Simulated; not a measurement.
Level of theory: PBE (plane waves to 420 eV, PAW).

Planar average of the electrostatic potential across the slab, in eV from the Fermi level, for the (0001) surface of hcp Co, ferromagnetic in its 1x1 cell, outermost plane spacing 2.02 Å in the ideal cut:

```json
[
 {"z (Å)": "3.95", "V (eV)": "4.96"},
 {"z (Å)": "4.24", "V (eV)": "4.96"},
 {"z (Å)": "4.52", "V (eV)": "4.96"},
 {"z (Å)": "4.80", "V (eV)": "4.95"},
 {"z (Å)": "5.08", "V (eV)": "4.95"},
 {"z (Å)": "5.37", "V (eV)": "4.93"},
 {"z (Å)": "5.65", "V (eV)": "4.89"},
 {"z (Å)": "5.93", "V (eV)": "4.82"},
 {"z (Å)": "6.21", "V (eV)": "4.67"},
 {"z (Å)": "6.50", "V (eV)": "4.36"},
 {"z (Å)": "6.78", "V (eV)": "3.72"},
 {"z (Å)": "7.06", "V (eV)": "2.44"},
 {"z (Å)": "7.34", "V (eV)": "-0.48"},
 {"z (Å)": "7.63", "V (eV)": "-7.77"},
 {"z (Å)": "7.91", "V (eV)": "-16.26"},
 {"z (Å)": "8.19", "V (eV)": "-20.40"},
 {"z (Å)": "8.47", "V (eV)": "-17.91"},
 {"z (Å)": "8.75", "V (eV)": "-10.25"},
 {"z (Å)": "9.04", "V (eV)": "-2.87"},
 {"z (Å)": "9.32", "V (eV)": "-2.13"},
 {"z (Å)": "9.60", "V (eV)": "-8.66"},
 {"z (Å)": "9.88", "V (eV)": "-16.85"},
 {"z (Å)": "10.17", "V (eV)": "-20.56"},
 {"z (Å)": "10.45", "V (eV)": "-17.65"},
 {"z (Å)": "10.73", "V (eV)": "-9.70"},
 {"z (Å)": "11.01", "V (eV)": "-2.26"},
 {"z (Å)": "11.30", "V (eV)": "-0.98"},
 {"z (Å)": "11.58", "V (eV)": "-6.38"},
 {"z (Å)": "11.86", "V (eV)": "-15.00"},
 {"z (Å)": "12.14", "V (eV)": "-20.20"},
 {"z (Å)": "12.43", "V (eV)": "-18.91"},
 {"z (Å)": "12.71", "V (eV)": "-11.85"},
 {"z (Å)": "12.99", "V (eV)": "-3.68"},
 {"z (Å)": "13.27", "V (eV)": "-1.06"},
 {"z (Å)": "13.56", "V (eV)": "-5.67"},
 {"z (Å)": "13.84", "V (eV)": "-14.24"},
 {"z (Å)": "14.12", "V (eV)": "-19.96"},
 {"z (Å)": "14.40", "V (eV)": "-19.32"},
 {"z (Å)": "14.69", "V (eV)": "-12.66"},
 {"z (Å)": "14.97", "V (eV)": "-4.24"},
 {"z (Å)": "15.25", "V (eV)": "-0.76"},
 {"z (Å)": "15.53", "V (eV)": "-4.24"},
 {"z (Å)": "15.81", "V (eV)": "-12.66"},
 {"z (Å)": "16.10", "V (eV)": "-19.32"},
 {"z (Å)": "16.38", "V (eV)": "-19.96"},
 {"z (Å)": "16.66", "V (eV)": "-14.24"},
 {"z (Å)": "16.94", "V (eV)": "-5.67"},
 {"z (Å)": "17.23", "V (eV)": "-1.06"},
 {"z (Å)": "17.51", "V (eV)": "-3.68"},
 {"z (Å)": "17.79", "V (eV)": "-11.85"},
 {"z (Å)": "18.07", "V (eV)": "-18.91"},
 {"z (Å)": "18.36", "V (eV)": "-20.20"},
 {"z (Å)": "18.64", "V (eV)": "-15.00"},
 {"z (Å)": "18.92", "V (eV)": "-6.38"},
 {"z (Å)": "19.20", "V (eV)": "-0.98"},
 {"z (Å)": "19.49", "V (eV)": "-2.26"},
 {"z (Å)": "19.77", "V (eV)": "-9.70"},
 {"z (Å)": "20.05", "V (eV)": "-17.65"},
 {"z (Å)": "20.33", "V (eV)": "-20.56"},
 {"z (Å)": "20.62", "V (eV)": "-16.85"},
 {"z (Å)": "20.90", "V (eV)": "-8.66"},
 {"z (Å)": "21.18", "V (eV)": "-2.13"},
 {"z (Å)": "21.46", "V (eV)": "-2.87"},
 {"z (Å)": "21.75", "V (eV)": "-10.25"},
 {"z (Å)": "22.03", "V (eV)": "-17.91"},
 {"z (Å)": "22.31", "V (eV)": "-20.40"},
 {"z (Å)": "22.59", "V (eV)": "-16.26"},
 {"z (Å)": "22.88", "V (eV)": "-7.77"},
 {"z (Å)": "23.16", "V (eV)": "-0.48"},
 {"z (Å)": "23.44", "V (eV)": "2.44"},
 {"z (Å)": "23.72", "V (eV)": "3.72"},
 {"z (Å)": "24.00", "V (eV)": "4.36"},
 {"z (Å)": "24.29", "V (eV)": "4.67"},
 {"z (Å)": "24.57", "V (eV)": "4.82"},
 {"z (Å)": "24.85", "V (eV)": "4.89"},
 {"z (Å)": "25.13", "V (eV)": "4.93"},
 {"z (Å)": "25.42", "V (eV)": "4.95"},
 {"z (Å)": "25.70", "V (eV)": "4.95"},
 {"z (Å)": "25.98", "V (eV)": "4.96"},
 {"z (Å)": "26.26", "V (eV)": "4.96"},
 {"z (Å)": "26.55", "V (eV)": "4.96"}
]
```

Slab: 8 atoms, 14.1 Å thick at the start; k 17x17x1, smearing 0.1 eV, dipole-corrected; all atoms relaxed; symmetry of the start imposed; spin-polarised, no spin-orbit, no U.

The vacuum level lies 4.96 eV above the Fermi level over the top face and 4.96 eV above it under the bottom face.
